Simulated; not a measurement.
SrTiO3: response to strain

Consider SrTiO3 in the cubic perovskite structure (space group Pm-3m, No. 221).

```xyz
5
Lattice="3.8911 0.0000 0.0000 0.0000 3.8911 0.0000 0.0000 0.0000 3.8911" Properties=species:S:1:pos:R:3 pbc="T T T"
Sr     0.0000     0.0000     0.0000
Ti     1.9456     1.9456     1.9456
O      1.9456     0.0000     1.9456
O      0.0000     1.9456     1.9456
O      1.9456     1.9456     0.0000
```

Strains are applied to the cell and any free atomic positions relax.

Calculations: PBEsol (plane waves to 420 eV, PAW, scalar-relativistic without spin-orbit coupling).

Candidates:
(a) isotropic strain +3.00 %
(b) isotropic strain +1.20 %
(c) isotropic strain +1.80 %
(d) isotropic strain +2.40 %

Notes on the quantities. energy relative to the base: free energy F.

Problem. Order them by energy relative to the base, highest first.

Solution. (a) isotropic strain +3.00 % (+50 meV/atom), (d) isotropic strain +2.40 % (+33 meV/atom), (c) isotropic strain +1.80 % (+19 meV/atom), (b) isotropic strain +1.20 % (+8.5 meV/atom)

Stability against distortions was not tested. All final runs are without spin polarisation. Many cubic perovskites are stable only at high temperature; tilts and polar distortions were not tested.

The program is a quantum-chemistry and plane-wave code.
